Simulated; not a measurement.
The parent structure is InHO$_{2}$ (space group Pmn2_1, No. 31; a = 3.2918 Å, b = 4.5634 Å, c = 5.2942 Å).

Now apply this change: the cell is scaled by 1.0047 in all directions, atoms relaxed at fixed cell.

Levels (PAW): PBEsol (420 eV, no spin-orbit coupling); r2SCAN (500 eV, scalar-relativistic without spin-orbit coupling).

The geometry is relaxed with PBEsol.

| Property | Value |
|---|---|
| PBEsol lowest conduction level above the VBM at special points | Γ 1.89 eV; Y 4.50 eV; Z 4.73 eV; T 5.61 eV |
| PBEsol width of the top valence band | 0.40 eV |
| PBEsol pressure | -1.82 GPa |

### Question
How does going to r2SCAN change the lowest conduction level above the VBM at special points, width of the top valence band and pressure?

### Answer
The lowest conduction level above the VBM at special points goes from Γ 1.89 eV; Y 4.50 eV; Z 4.73 eV; T 5.61 eV to Γ 2.54 eV; Y 5.21 eV; Z 5.38 eV; T 6.33 eV; the width of the top valence band stays essentially unchanged (0.40 eV against 0.41 eV); the pressure shrinks by 0.744 GPa (-1.82 GPa → -2.57 GPa).

Single points use the geometry relaxed with PBEsol. Their cutoffs differ, which shifts pressures a little. The levels and masses belong to the bands next to the band gap. The cells carry an imposed strain or load. Stability against distortions was not tested.
